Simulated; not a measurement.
Take AlN in the wurtzite structure (space group P6_3mc, No. 186; a = 3.114 Å, c = 4.983 Å) as the base.

Levels (PAW, earlier PAW set): PBEsol (420 eV, no spin-orbit coupling); HSE06 (420 eV, without spin-orbit coupling).

Its gap is 4.10 eV with PBEsol and 5.54 eV with HSE06.

Now apply this change: full substitution N → Cl, then cell and atoms are relaxed.

With PBEsol the gap becomes 1.66 eV.

Question: If the HSE06 correction stayed the same, what would the HSE06 gap be, and what does the HSE06 run give?

Answer: A rigid correction of +1.44 eV gives 3.10 eV. The HSE06 run gives 2.42 eV, so the correction itself changes by -0.68 eV.

Single points use the geometry relaxed with PBEsol. The hybrid gap comes from the SCF mesh plus the semilocal run's edge points and a few special points and is an upper bound. No phonon test of stability was made. As relaxed here, AlCl is a hypothetical phase, not in the database extracts checked. AlCl changed shape or symmetry markedly on relaxing and may have left the parent's structure type.
